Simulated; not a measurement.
Start from BN in the zinc blende structure (space group F-43m, No. 216; a = 3.606 Å). Axes: x, y, z lie along the cube axes.

Calculations: Kohn–Sham DFT with the PBEsol functional, run with PAW and 420 eV plane waves, no SOC.

For the base:

```
Quantity                            Result
---------------------  -------------------
Volume per atom                    5.86 Å³
Valence-band top at Γ  0.00, 0.00, 0.00 eV
Band gap                           4.30 eV
```

Now apply this change: compressive biaxial strain of 1.50 % in the plane normal to [001], as in epitaxy on a mismatched substrate; the out-of-plane cell vector and the atoms relax.

Q: Estimate the effect on the volume per atom, valence-band top at Γ, band gap and energy relative to the base.

A: The volume per atom decreases by 0.14 Å³ to 5.72 Å³; the valence-band top at Γ (three highest levels, from the VBM) becomes 0.00, 0.00, -0.23 eV (base: 0.00, 0.00, 0.00 eV); the band gap drops by 0.18 eV, from 4.30 eV to 4.12 eV; the energy grows by 7.6 meV/atom.

No phonon test of stability was made.
